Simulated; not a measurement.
# Effect of biaxial strain −1.00 %, plane normal [001], relaxed out of plane on Zn

Take Zn in the hcp (Mg type) structure (space group P6_3/mmc, No. 194; a = 2.613 Å, c = 4.781 Å; relaxed with 0.1 eV smearing) as the base. Axes: x lies along a and z along c of the hexagonal cell.

Perturbation: compressive biaxial strain of 1.00 % in the plane normal to [001], as in epitaxy on a mismatched substrate; the out-of-plane cell vector and the atoms relax.

Level of theory: plane-wave PAW DFT at the PBEsol level (unnamed code 420 eV), without spin-orbit coupling. Settings: 25×25×12 k-points for the changed cell and 25×25×13 for the base, both with 0.1 eV Fermi–Dirac smearing. The cell shape of Zn depends strongly on these settings: with 20×20×10 k-points and 0.05 eV smearing the unstrained cell relaxes to a = 2.636 Å, c = 4.657 Å, a shift as large as the strains here, so the out-of-plane strain and the stresses are rough.

Volume per atom: 14.03 Å³ (base 14.14 Å³)
Space group: P6_3/mmc (No. 194) (base P6_3/mmc (No. 194))
Shortest interatomic distance: 4.888 bohr (base 4.938 bohr)
Pressure (mean of the normal stresses, compression positive): 1.3 GPa (base 0.0 GPa)
Band gap: zero (base zero)
Out-of-plane strain: +1.29 %
Mean in-plane stress (compression positive): +2.0 GPa

Final structure (turned so that z lies along the plane normal):

```
Zn
1.0
    2.58680     0.00000     0.00000
    1.29340     2.24023     0.00000
    0.00000     0.00000     4.84314
Zn
2
Direct
  0.66667   0.66667   0.75000
  0.33333   0.33333   0.25000
```

Stability against distortions was not tested.
